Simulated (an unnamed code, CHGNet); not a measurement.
For L1₀ (CuAu-type) FePd, the machine-learned potential CHGNet-r²SCAN (trained on r²SCAN data) gives:

| Item | Value |
|---|---|
| equilibrium lattice constant a | 2.714 Å |
| lattice parameter c | 3.728 Å |

Question: What does r²SCAN+rVV10 in the unnamed code (plane waves, PAW) give for the same quantities?

Answer: 
- lattice constant a: 2.695 Å (decreases by 0.7 %)
- lattice parameter c: 3.725 Å (decreases by 0.1 %)

Changes are worked out from the printed values.

Unless a cell is named, each level is at its own relaxed cell (CHGNet-r²SCAN 13.73, r²SCAN+rVV10 13.53 Å³/atom).

Spin-polarised runs: r²SCAN+rVV10 (parallel moments).

The unnamed code's density-functional and Hartree–Fock values are scalar-relativistic unless marked +SOC, with PAW data made under PBE.

The unnamed code is a quantum-chemistry and plane-wave program.
